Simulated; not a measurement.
The (110) surface of bcc Mo, one added row of Mo in 4 (bottom of the slab: a bare face, its two planes held)

The numbers are results of PBE (plane waves to 420 eV, PAW), not measurements.

Set-up: 25 atoms, 14.0 Å thick at the start with caps and adatoms (thin: gaps and levels are the slab's own); mesh 14x4x1; 0.1 eV smearing; dipole correction on; 8 atoms held, the rest relaxed; held to the start's symmetry, so lower structures may exist; no spin, no spin-orbit, no U. In PBE it is, or lies within 0.01 eV a 1x1 cell of, the lowest of the 2 structures of its composition computed so far; subsurface sites and larger cells were not tried.

The work function of the top face comes out as 4.07 eV. The added row was started too high and sank by 0.86 Å, so the 2.39 eV released by relaxation mostly reflects that start and is no property of the surface. The cost is about 40 core-minutes (a rough figure).
